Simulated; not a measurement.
**The (221) surface of litharge SnO in its 1x1 cell (cut with top plane Sn, bottom plane Sn), relaxed from an ideal cut (the real face may reconstruct), outermost plane spacing 0.67 Å in the ideal cut (one of several cuts of this face), with 2 Sn a cell over the bulk's ratio**

Calculation: PBE with D3(BJ) dispersion (plane waves to 420 eV, PAW).

Slab: 34 atoms, O16Sn18, 11.1 Å thick at the start; k 5x3x1, smearing 0.025 eV, dipole-corrected; all atoms relaxed; held to the part of the start's symmetry that mesh and held atoms allow; no spin (no spin-polarised run to compare, though such a face may carry moments), no spin-orbit, no U. The slab shows no gap over 0.04 eV on its mesh.

```yaml
work_function_of_the_top_face: 3.83 eV
energy_released_by_relaxation: 1.31 eV
cost: very roughly 30 core-minutes
```
